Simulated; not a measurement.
**BaAg2GeS4: response to strain**

Start from BaAg2GeS4 (space group I-42m, No. 121; a = 6.846 Å, c = 8.279 Å). Axes: x, y, z lie along a, b, c of the conventional cell.

Strains are applied to the cell and any free atomic positions relax.

Level of theory: PBE, PAW, cutoff 420 eV, scalar-relativistic without spin-orbit coupling.

Notes on the quantities. energy relative to the base: free energy F.

```csv
change,energy relative to the base,band gap,hole mass,electron mass,width of the top valence band
base,0 meV/atom,0.55 eV,"0.84 mₑ along k, 0.49 mₑ across (at M)","0.27 mₑ along c, 0.18 mₑ across (at Γ)",1.29 eV
uniaxial strain ε_zz = −3.00 %,+3.3 meV/atom,0.48 eV,"0.89 mₑ along k, 0.43 mₑ across (at M)","0.28 mₑ along z, 0.18 mₑ across (at Γ)",1.43 eV
uniaxial strain ε_zz = −2.25 %,+1.8 meV/atom,0.50 eV,"0.88 mₑ along k, 0.44 mₑ across (at M)","0.28 mₑ along z, 0.18 mₑ across (at Γ)",1.39 eV
uniaxial strain ε_zz = −1.50 %,+0.8 meV/atom,0.52 eV,"0.86 mₑ along k, 0.46 mₑ across (at M)","0.27 mₑ along z, 0.18 mₑ across (at Γ)",1.36 eV
uniaxial strain ε_zz = −0.75 %,+0.2 meV/atom,0.53 eV,"0.85 mₑ along k, 0.47 mₑ across (at M)","0.27 mₑ along z, 0.18 mₑ across (at Γ)",1.32 eV
```

Masses are band curvatures over ±0.01 Å⁻¹ around the edge. Along k means along the line from Γ to the band edge. Gaps are Kohn–Sham eigenvalue differences; semilocal functionals usually give less than the measured gap. Stability against distortions was not tested.
